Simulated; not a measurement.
**A computed series for GaN: response to strain**

Take GaN in the wurtzite structure (space group P6_3mc, No. 186; a = 3.1826 Å, c = 5.1854 Å) as the base. Axes: x lies along a and z along c of the hexagonal cell.

Strains are applied to the cell and any free atomic positions relax.

All numbers come from PBEsol (plane waves to 420 eV, PAW, no SOC).

Notes on the quantities. energy relative to the base: free energy F; pressure: mean of the normal stresses, compression positive.

```csv
change,electron mass,band gap,volume per atom,energy relative to the base,pressure
base,"0.16 mₑ along c, 0.17 mₑ across (at Γ)",1.88 eV,11.37 Å³,0 meV/atom,0.00 GPa
uniaxial strain ε_xx = −3.00 %,"0.16 mₑ along z, 0.19 mₑ across (at Γ)",1.90 eV,11.03 Å³,+11 meV/atom,6.07 GPa
uniaxial strain ε_xx = −2.40 %,"0.16 mₑ along z, 0.18 mₑ across (at Γ)",1.90 eV,11.10 Å³,+7.3 meV/atom,4.79 GPa
uniaxial strain ε_xx = −1.80 %,"0.16 mₑ along z, 0.18 mₑ across (at Γ)",1.90 eV,11.17 Å³,+4.1 meV/atom,3.54 GPa
uniaxial strain ε_xx = −1.20 %,"0.16 mₑ along z, 0.18 mₑ across (at Γ)",1.89 eV,11.23 Å³,+1.8 meV/atom,2.33 GPa
uniaxial strain ε_xx = −0.60 %,"0.16 mₑ along z, 0.18 mₑ across (at Γ)",1.89 eV,11.30 Å³,[?],[?]
```

**Question.** What belongs in the blanks?

**Answer.** 
- uniaxial strain ε_xx = −0.60 %, energy relative to the base: +0.4 meV/atom
- uniaxial strain ε_xx = −0.60 %, pressure: 1.15 GPa

Masses are band curvatures over ±0.01 Å⁻¹ around the edge. No phonon test of stability was made.

The program is a quantum-chemistry and plane-wave code.
